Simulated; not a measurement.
```
CELL_PARAMETERS angstrom
      0.04809     2.40463     2.40463
      2.40463     0.04809     2.40463
      2.45273     2.45273     0.00000
ATOMIC_POSITIONS crystal
  B  0.00170 0.00170 0.99830
  As 0.24830 0.24830 0.25170
```

No spin polarisation.

Calculations: PBE/PAW, spin-orbit coupling left out. k-mesh 12×12×12 (Γ-centred); smearing 0.05 eV (Fermi–Dirac).

**Question.** Predict the gap character and pressure.

**Answer.** 
* **Gap character**: indirect, Γ → X
* **Pressure (mean of the normal stresses, compression positive)**: 0.17 GPa

The cells carry an imposed strain or load. Whether these cells are dynamically stable was not tested. The cell was made from BAs in the zinc blende structure (space group F-43m, No. 216) by this change: tensor shear ε_xy = +2.00 %.
